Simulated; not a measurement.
Starting structure for the (100) surface of rock-salt TiN, Si on half the Ti sites of the top plane, c(2x2) (bottom of the slab: a bare face, its two planes held).

```xyz
24
Lattice="3.0030 3.0030 0.0000 -3.0030 3.0030 0.0000 0.0000 0.0000 26.5000" Properties=species:S:1:pos:R:3 pbc="T T T"
N      0.0000     0.0000     8.0149
N      0.0000     3.0030     8.0149
Ti     1.5015     1.5015     8.0149
Ti    -1.5015     1.5015     8.0149
N      1.5015     1.5015    10.1383
N     -1.5015     1.5015    10.1383
Ti     0.0000     0.0000    10.1383
Ti     0.0000     3.0030    10.1383
N      0.0000     0.0000    12.2618
N      0.0000     3.0030    12.2618
Ti     1.5015     1.5015    12.2618
Ti    -1.5015     1.5015    12.2618
N      1.5015     1.5015    14.3852
N     -1.5015     1.5015    14.3852
Ti     0.0000     0.0000    14.3852
Ti     0.0000     3.0030    14.3852
N      0.0000     0.0000    16.5087
N      0.0000     3.0030    16.5087
Ti     1.5015     1.5015    16.5087
Ti    -1.5015     1.5015    16.5087
N      1.5015     1.5015    18.4851
N     -1.5015     1.5015    18.4851
Si     0.0000     0.0000    18.4851
Ti     0.0000     3.0030    18.4851
```

All values below come from PBE (plane waves to 420 eV, PAW).

Set-up: 24 atoms, 10.5 Å thick at the start with caps and adatoms (thin: gaps and levels are the slab's own); mesh 9x9x1; 0.1 eV smearing; dipole correction on; 8 atoms held, the rest relaxed; symmetry of the start imposed; no spin, no spin-orbit, no U. Held atoms (counted from 1): 1, 2, 3, 4, 5, 6, 7, 8.

**Question.** Which atoms move most when this structure relaxes, how far, and what energy is gained?

**Answer.** the energy falls by 0.44 eV. It is one candidate, not shown to be the stable structure of the face. Moves over a fifth of the largest (Å, atoms counted from 1):

```csv
atom,Δx,Δy,Δz
N17,0.00,0.00,0.16
N21,0.00,0.00,0.15
N22,0.00,0.00,0.15
Ti19,0.00,0.00,-0.05
Ti20,0.00,0.00,-0.05
Si23,0.00,0.00,0.05
Ti16,0.00,0.00,0.04
```

Path of the relaxation:

| step | E − E_final (eV) | largest force component (eV/Å) |
|---|---|---|
| 1 | 0.445 | 1.687 |
| 2 | 0.158 | 1.017 |
| 3 | 0.036 | 0.528 |
| 4 | 0.007 | 0.326 |
| 5 | 0.001 | 0.099 |
| 6 | 0.000 | 0.010 |
| 7 | 0.000 | 0.010 |
